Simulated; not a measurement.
Start from PtSe2 in the CdI2 type structure (space group P-3m1, No. 164; a = 3.7385 Å, c = 4.6350 Å; layered; relaxed with 0.1 eV smearing).

The values are results of PBEsol-D3(BJ) (PAW, no SOC), not measurements.

For the base:

```
Property    Value
--------  -------
Pressure  0.0 GPa
Band gap     zero
```

Modification: the cell is scaled by 0.9900 in all directions; the atoms relax in the strained cell.

Predict the new pressure, energy relative to the base, largest internal atomic displacement and band gap.

The pressure (mean of the normal stresses, compression positive) goes from zero to 3.3 GPa; the energy goes up by 5.5 meV/atom; the largest internal atomic displacement comes out as 0.023 Å; the band gap remains zero.

Stability against distortions was not tested. The final runs are not spin-polarised.
